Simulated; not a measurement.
Seebeck coefficient (μV/K, mean over directions) of n-type AlAs (F-43m) against carrier density, r2SCAN with spin-orbit coupling, rigid bands. Computed gap 1.72 eV; densities at which minority carriers matter at this gap, or further valleys turn the trend, are left out. Conductivity mass 0.33 mₑ (harmonic mean over directions), N_c = 1.7e19 cm⁻³ at 300 K.

```
electron density  300 K  500 K
----------------  -----  -----
1e16 cm⁻³          -854   -922
1e17 cm⁻³          -656   -724
1e18 cm⁻³          -458   -526
3e18 cm⁻³             ?   -431
1e19 cm⁻³          -264   -329
3e19 cm⁻³          -178   -239
1e20 cm⁻³          -100      ?
3e20 cm⁻³           -53    -86
1e21 cm⁻³           -28      ?
```

Fill in the missing entries.


- 3e18 cm⁻³, 300 K: -364
- 1e20 cm⁻³, 500 K: -149
- 1e21 cm⁻³, 500 K: -47

Rigid bands with a gap fixed in temperature, one relaxation time for all states, no polarons or phonon drag, and whether or not such doping can be reached.
